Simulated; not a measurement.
Start from ZrO₂ (space group P4_2/nmc, No. 137).

```
ZrO2
1.0
    3.58445     0.00000     0.00000
    0.00000     3.58445     0.00000
    0.00000     0.00000     5.17714
Zr O
2 4
Cartesian
  0.00000   0.00000   0.00000
  1.79222   1.79222   2.58857
  0.00000   1.79222   1.04304
  0.00000   1.79222   3.63161
  1.79222   0.00000   1.54553
  1.79222   0.00000   4.13410
```

Levels (PAW): PBEsol (420 eV, scalar-relativistic without spin-orbit coupling); r2SCAN (500 eV, no spin-orbit coupling); HSE06 (420 eV, scalar-relativistic without spin-orbit coupling).

At the geometry relaxed with PBEsol, these levels gave the following band gaps, in shuffled order: (a) 5.73 eV, (b) 4.61 eV, (c) 4.00 eV.

Problem. Match each gap to its level.

Solution. (a) HSE06; (b) r2SCAN; (c) PBEsol.

Single points use the geometry relaxed with PBEsol. HSE06 was sampled on its mesh, a few special points and the semilocal edge points, so its gap is an upper bound. No phonon test of stability was made. This is not the structure that ZrO2 has at room temperature and ambient pressure.
